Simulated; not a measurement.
Starting geometry of a relaxation of a model of amorphous gallium oxide (Ga$_{28}$O$_{42}$), as a machine-learned potential (CHGNet) left it. It is a model cell: composition and starting density were chosen by hand, and all elements were melted together.

```xyz
70
Lattice="9.8512 0.0000 0.0000 0.0000 9.8512 0.0000 0.0000 0.0000 9.8512" Properties=species:S:1:pos:R:3 pbc="T T T"
Ga     8.7828     5.6951     7.5566
Ga     1.4925     6.2487     2.5291
Ga     1.1870     8.1806     7.7928
Ga     3.1697     9.7081     6.2779
Ga     5.7076     9.6844     8.3328
Ga     2.8824     9.4008     3.0083
Ga     5.4941     7.3175     6.0511
Ga     8.9906     7.5317     0.3187
Ga     7.7732     9.5355     5.9327
Ga     5.2238     2.1851     0.1303
Ga     1.8419     5.0117     8.0875
Ga     2.6154     2.8609     2.3419
Ga     3.1532     7.8711     0.0974
Ga     7.3417     2.3506     4.0021
Ga     0.5652     7.7195     4.9686
Ga     0.9169     0.3205     0.5827
Ga     6.6421     4.3398     1.4094
Ga     7.5150     0.1926     1.3545
Ga     4.9539     4.4821     7.9413
Ga     2.6509     1.6106     8.4741
Ga     4.7419     6.8766     2.6158
Ga     9.8285     4.4370     0.7688
Ga     2.9040     3.2132     5.7936
Ga     9.7829     4.3940     5.1212
Ga     0.0570     0.9693     3.6041
Ga     4.9640     4.3916     4.4103
Ga     5.6539     9.7496     4.0940
Ga     6.2735     7.0296     9.6058
O      3.1769     6.5609     1.5975
O      8.3282     4.6059     6.1870
O      0.1487     4.6684     8.7424
O      4.7693     8.8783     6.7933
O      0.3904     5.9372     4.1582
O      4.7330     3.7848     6.1749
O      9.3365     0.4740     1.8424
O      6.6068     0.9401     9.8099
O      5.5669     6.2144     7.6137
O      3.8512     0.3120     4.5484
O      7.3782     9.1671     7.6569
O      0.1457     8.8164     9.3304
O      7.9342     6.4112     9.0368
O      0.0830     6.3032     1.2733
O      6.7607     1.1994     5.3697
O      3.2353     3.8925     8.4507
O      5.9290     6.0382     1.4150
O      1.4986     4.3779     6.2573
O      6.3811     3.8404     3.3559
O      2.4525     9.5297     8.2596
O      4.5248     1.3844     8.4660
O      1.6120     8.0137     3.3860
O      4.9370     8.2813     9.5087
O      1.8081     1.2664     3.0586
O      5.9255     3.8642     9.4762
O      1.9795     8.2914     6.0437
O      6.6772     8.2964     4.9187
O      9.3802     9.4718     4.8521
O      2.2314     6.7845     8.6428
O      7.4417     8.2349     0.9884
O      9.1997     2.6580     4.2204
O      1.4650     4.2712     1.9292
O      4.8863     6.2595     4.4421
O      2.4708     9.2791     1.1353
O      9.7055     7.1712     6.8008
O      6.7577     0.9118     2.8757
O      4.7199     8.6937     2.7281
O      1.4719     1.9679     9.8326
O      3.2898     3.6258     4.0095
O      8.3029     3.6629     1.3452
O      4.2347     2.5598     1.5847
O      2.4148     1.6430     6.5722
```

The numbers are results of PBE, scalar-relativistic without spin-orbit coupling (plane waves to 420 eV, PAW), not measurements. Sampling: the zone centre alone; Fermi-Dirac width 0.02 eV; no spin polarisation. The cell may change its volume, not its shape.

Bonds are counted up to Ga-Ga 2.68 Å, Ga-O 2.30 Å, O-O 1.58 Å. Two cations that share two anions don't count as bonded, nor two that share one unless they lie closer than Ga-Ga 2.61 Å.

What does the relaxation do?

The energy falls by 3 meV/atom in 8 steps, and the largest force component goes from 0.35 to 0.015 eV/Å. The calculation finished and met its thresholds. The volume changes by -1.3 %, to 943.6 Å³ (the energy change holds a step of up to some meV/atom where a fresh plane-wave basis is taken at the new cell). Stress components of up to 1.8 GPa stay. Mean coordination at one set of cut-offs (metal atoms count anions alone where O, N, F or Cl are present): Ga 4.29 to 4.29, O 2.86 to 2.86.

Which 6 atoms move most, and how (Å, apart from the cell's own change and a common shift)?


```json
[
 {"atom": "Ga28", "dx": "0.07", "dy": "0.13", "dz": "0.25"},
 {"atom": "O37", "dx": "0.15", "dy": "-0.09", "dz": "-0.15"},
 {"atom": "O69", "dx": "0.00", "dy": "-0.17", "dz": "0.09"},
 {"atom": "O44", "dx": "0.02", "dy": "-0.01", "dz": "-0.15"},
 {"atom": "O66", "dx": "-0.09", "dy": "0.02", "dz": "-0.12"},
 {"atom": "O34", "dx": "0.09", "dy": "-0.12", "dz": "-0.01"}
]
```
